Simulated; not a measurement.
Consider the following.

End structure of a constructed model of the (111) surface of fcc Pd, a layer of Ni in place of the second plane (bottom of the slab: a bare face, its two planes held):

```xyz
6
Lattice="2.7886 0.0000 0.0000 -1.3943 2.4150 0.0000 0.0000 0.0000 27.5000" Properties=species:S:1:pos:R:3 pbc="T T T"
Pd     0.0000     1.6100     8.1478
Pd     1.3943     0.8050    10.4247
Pd     0.0000     0.0000    12.7039
Pd     0.0000     1.6100    15.0052
Ni     1.3943     0.8050    17.0354
Pd     0.0000     0.0000    19.0694
```

Model: 6-atom slab, 11.2 Å thick at the start, 15x15x1 mesh, Fermi-Dirac 0.1 eV, dipole correction, 2 atoms held, the rest relaxed; symmetry of the start imposed; spin-polarised, ending with about 1.8 μB a cell; orders that need a larger cell were not tried, no spin-orbit, no U. It is one candidate, not shown to be the stable structure of the face.

Problem. Predict the work function of the top face from PBE.

Solution. 4.98 eV
